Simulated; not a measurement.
A bare Ir wire along [100], 45 atoms a period, stretched and compressed along its axis from its relaxed period of 3.821 Å, atoms relaxed at each length.

Computed with PBE (plane waves to 420 eV, PAW). Mesh 1×1×16. No spin polarisation, so a magnetic state wasn't tested. It repeats along c; a and b span vacuum. An idealised model, cut from the bulk lattice. Symmetry and one short period hold its shape; lower forms weren't sought. Values not marked SOC lack spin–orbit coupling. Buckling under compression is shut out by symmetry and the short period. Energies are free energies at a Fermi–Dirac width of 0.05 eV, from the unstrained cell.

| strain (%) | energy (meV a period) | axial force (nN) |
|---|---|---|
| -3.0 | +657 | -18.45 |
| -1.5 | (withheld) | (withheld) |
| 0.0 | 0 | -0.05 |
| +1.5 | +158 | +8.78 |
| +3.0 | (withheld) | (withheld) |
| +6.0 | +2345 | +30.68 |

### Question
What belongs in the gaps?

### Answer

- +3.0, energy (meV a period): +618
- +3.0, axial force (nN): +16.91
- -1.5, energy (meV a period): +163
- -1.5, axial force (nN): -9.19
